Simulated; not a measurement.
Take Mn₃Sn (space group P6_3/mmc, No. 194; a = 5.367 Å, c = 4.246 Å; ferromagnetic) as the base.

Computed with PBEsol, without spin-orbit coupling.

For the base:

The band gap is zero and the lattice parameter a is 5.367 Å.

Perturbation: cell and atoms relaxed at P = 7 GPa.

Task: Predict the new enthalpy.

Result: The enthalpy H = E + PV relative to the base's energy amounts to +0.57 eV/atom.

Task: Estimate the effect on the band gap.

Result: The band gap is still zero.

Task: How does this affect the lattice parameter a?

Result: The lattice parameter a drops by 0.070 Å, from 5.367 Å to 5.297 Å.

The ferromagnetic order is a choice of the calculation: real Mn₃Sn is a non-collinear antiferromagnet with a triangular arrangement of Mn moments, so the lattice parameter and its response to pressure here belong to the ferromagnetic model. Magnetic state unchecked against other starts. Relaxations keep the symmetry of their start, so a distortion to a lower symmetry or another phase is not found.
